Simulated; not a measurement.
Functionals compared on the (100) surface of C49 TiSi2 in its 1x1 cell (cut with top plane 4 Si + 2 Ti, bottom plane 4 Si + 2 Ti), outermost plane spacing 1.77 Å in the ideal cut, in the program (plane waves, PAW). The structure was relaxed with PBE; the other rows are single points on it. Cutoff 420 eV (500 eV for r2SCAN).

Set-up: 42 atoms, Si28Ti14, 10.6 Å thick at the start; mesh 11x3x1; 0.1 eV smearing; dipole correction on; all atoms relaxed; held to the start's symmetry, so lower structures may exist; no spin, no spin-orbit, no U. These notes are the PBE run's.

```
functional  work function of the top face (eV)          rough cost of the single point
----------  ----------------------------------  --------------------------------------
PBE                                       4.44                                       –
LDA                                       4.65   about 7 core-minutes (a rough figure)
PBEsol                                    4.50             very roughly 8 core-minutes
RPBE                                       ___           around 8 core-minutes (rough)
r2SCAN                                    4.52  about 15 core-minutes (a rough figure)
```

Question: What belongs in the gaps?

Answer: 
- RPBE, work function of the top face (eV): 4.34

The program is a quantum-chemistry and plane-wave code.
